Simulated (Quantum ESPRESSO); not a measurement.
## What a tighter setting buys: conv_thr, CdH₂O₂ (P1, 5 atoms in the cell)

```xyz
5
Lattice="3.5155 0.0000 0.0000 -1.7578 3.0445 0.0000 0.0000 0.0000 4.6430" Properties=species:S:1:pos:R:3 pbc="T T T"
Cd    -0.0142    -0.0220    -0.0083
H      1.7686     1.0955     2.6020
H      0.0123     2.0282     2.0088
O      1.6976     1.0363     3.5436
O      0.0512     1.9510     1.1399
```

Computed with LDA (PZ), GBRV 1.5 ultrasoft (LDA) pseudopotentials (plane waves; Quantum ESPRESSO 7.5).

Base settings: ecutwfc = 40 Ry; ecutrho = 200 Ry; occupations = smearing; smearing = gaussian; degauss = 0.000734986 Ry; potentials = {Cd: cd_lda_v1.uspp.F.UPF, H: h_lda_v1.4.uspp.F.UPF, O: o_lda_v1.2.uspp.F.UPF}; K_POINTS = automatic 9 9 6 0 0 0; conv_thr = 1e-10 Ry; mixing_beta = 0.4.

Misses are taken against the tightest run, 1e-13 Ry, which need not be fully converged itself.

Core times come from one kind of shared machine and are given to one figure; runs under 30 s give none.

The starting cell comes from a database of computed structures (which also holds hypothetical and non-ambient phases and stackings), without a prior relaxation at this level. Its atoms were displaced at random from the sites of space group no. 164. In the base run, with a pressure of about 6 GPa the cell is away from its equilibrium volume at this level. In the base run, forces exceed 1 eV/Å.

The runs (conv_thr): 0.0001 Ry | 1e-05 Ry | 1e-07 Ry | 1e-09 Ry | 1e-10 Ry | 1e-11 Ry | 1e-13 Ry.

Task: Which is the coarsest setting among those run that, with all tighter ones, holds the pressure within 0.2 GPa of the reference, and what does it save?

Result: 1e-07 Ry, off by 0.034 GPa; its saving against the reference is no more than about a factor of 2 in time.

Task: What does the step from 0.0001 Ry to 1e-09 Ry buy?

Result: It takes the miss in the pressure from 1.5 to 0.002 GPa, for roughly 2 times the time.

```csv
conv_thr,pressure less reference (GPa),largest difference in the force on any atom (eV/Å),core time / reference (rough)
0.0001 Ry,1.53,0.036,0.3
1e-05 Ry,-0.38,0.016,0.3
1e-07 Ry,-0.03,0.001,0.5
1e-09 Ry,0.00,0.000,0.6
1e-10 Ry,0.00,0.000,0.8
1e-11 Ry,0.00,0.000,0.5
1e-13 Ry,0.00,0.000,1
```

Left out of this page: 1 run of the series outside the window shown, repeating another row's setting, or not comparable.
